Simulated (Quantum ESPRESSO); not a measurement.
# One base run on Re (P6_3/mmc, 2 atoms in the cell) and variants with one or two settings moved

```yaml
crystal:
  lattice:
    - [2.78442, 0.00000, 0.00000]
    - [-1.39221, 2.41138, 0.00000]
    - [0.00000, 0.00000, 4.50445]
  atoms:
    - { symbol: Re, position: [0.33333, 0.66667, 0.25000] }
    - { symbol: Re, position: [0.66667, 0.33333, 0.75000] }
```

Base run A: Quantum ESPRESSO 7.5 with PBE, PSlibrary ultrasoft (PBE) pseudopotentials, self-consistent single point.

Its settings: ecutwfc = 60 Ry; ecutrho = 360 Ry; occupations = smearing; smearing = fd; degauss = 0.0073499 Ry; potentials = {Re: Re.pbe-spn-rrkjus_psl.1.0.0.UPF}; K_POINTS = automatic 11 11 6 1 1 1; conv_thr = 1e-10 Ry; mixing_beta = 0.7.

The starting cell comes from a database of computed structures (which also holds hypothetical and non-ambient phases and stackings), without a prior relaxation at this level. Its lattice was rescaled by a random factor within 2.5 % of one. Spin polarisation is off. In the base run, with a pressure of about -5 GPa the cell is away from its equilibrium volume at this level.

ΔF is the free energy per atom less that of run A. A dash stands where there is no value to compare (another energy zero or no entropy term, no result, no spin, no clean gap, or a mesh too coarse for one). Absolute energies have different zeros for different potentials, functionals, Hubbard and dispersion terms and are not compared across them.

Runs K sample the zone with one or two k-points, far too few for so small a cell.

Runs:
- B: ecutwfc: 60 Ry → 36 Ry; ecutrho: 360 Ry → 216 Ry
- C: K_POINTS: automatic 11 11 6 1 1 1 → automatic 8 8 4 0 0 0
- D: nbnd: default → 17
- E: K_POINTS: automatic 11 11 6 1 1 1 → automatic 13 13 7 1 1 1
- F: 2 x 1 x 1 supercell, mesh divided and rounded up; K_POINTS: automatic 11 11 6 1 1 1 → automatic 6 11 6 1 1 1
- G: pseudopotentials: {Re: Re.pbe-spn-rrkjus_psl.1.0.0.UPF} → {Re: Re.pz-spn-rrkjus_psl.1.0.0.UPF} [LDA (PZ)]
- H: mixing_beta: 0.7 → 0.4
- I: input_dft: default → vdw-df-ob86 [optB86b-vdW]
- J: mixing_beta: 0.7 → 0.2; mixing_mode: default → plain
- K: K_POINTS: automatic 11 11 6 1 1 1 → gamma

```csv
run,ΔF (meV/atom),pressure (GPa),largest force (eV/Å),k-points,valence electrons
A,0.00,-5.25,0.000,108,30
B,496.1,-27.54,0.000,108,30
C,9.5,-4.69,0.000,30,30
D,0.43,-5.26,0.000,108,30
E,3.4,-5.12,0.000,196,30
F,-0.81,-5.25,0.005,198,60
G,–,-20.20,0.000,108,30
H,0.00,-5.25,0.000,108,30
I,–,-10.00,0.000,108,30
J,0.00,-5.25,0.000,108,30
K,2621.1,83.60,0.000,1,30
```

Run B against A: The free energy rises by 496 meV/atom and the pressure goes from -5.25 to -27.54 GPa.

Run I against A: The pressure goes from -5.25 to -10.00 GPa.

Run G against A: The pressure goes from -5.25 to -20.20 GPa.
